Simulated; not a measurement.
**PbSe: response to strain**

Consider PbSe in the rock salt structure (space group Fm-3m, No. 225; a = 6.1016 Å).

Strains are applied to the cell and any free atomic positions relax.

Calculations: PBEsol/PAW, without spin-orbit coupling.

Task: Only one of these has no band gap. Which?
(A) isotropic strain −1.50 %
(B) isotropic strain −1.00 %
(C) isotropic strain +1.50 %
(D) isotropic strain +2.00 %

Result: A, isotropic strain −1.50 %. Computed: isotropic strain +2.00 %: 0.36 eV; isotropic strain +1.50 %: 0.31 eV; isotropic strain −1.50 %: zero; isotropic strain −1.00 %: 0.06 eV

With Pb present, leaving out spin-orbit coupling can change the band edges. Whether these cells are dynamically stable was not tested. The final runs are not spin-polarised. A zero or small gap of PbSe can be the functional's error rather than a property of the material.
